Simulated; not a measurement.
Ce: pressure series

The reference is Ce in the fcc (Cu type) structure (space group Fm-3m, No. 225; a = 4.664 Å).

Cell and atoms are relaxed at each pressure.

All numbers come from r2SCAN (PAW; 500 eV plane waves; without spin-orbit coupling), earlier PAW set.

Notes on the quantities. enthalpy: H = E + PV relative to the base's energy.

```
change            lattice parameter a       enthalpy
----------------  -------------------  -------------
base                          4.664 Å              –
pressure −2 GPa               4.746 Å  -0.32 eV/atom
pressure −1 GPa            (withheld)  -0.16 eV/atom
pressure 0.3 GPa           (withheld)  +0.05 eV/atom
pressure 0.7 GPa              4.641 Å  +0.11 eV/atom
pressure 1.5 GPa           (withheld)  +0.23 eV/atom
pressure 3 GPa                4.573 Å  +0.46 eV/atom
pressure 5 GPa                4.523 Å  +0.75 eV/atom
pressure 7.5 GPa              4.470 Å  +1.11 eV/atom
pressure 10 GPa            (withheld)  +1.45 eV/atom
```

Question: Complete the table.

Answer: 
- pressure −1 GPa, lattice parameter a: 4.702 Å
- pressure 0.3 GPa, lattice parameter a: 4.654 Å
- pressure 1.5 GPa, lattice parameter a: 4.615 Å
- pressure 10 GPa, lattice parameter a: 4.425 Å

Open 4f shells without U are poorly described, and the f state was not checked. Load acts through the strain it causes; cell and atoms are relaxed under it. Whether these cells are dynamically stable was not tested. Competing high-pressure phases were not computed. Starting moments died away, wholly or in part, for the base; another magnetic solution may exist. The final runs are not spin-polarised.
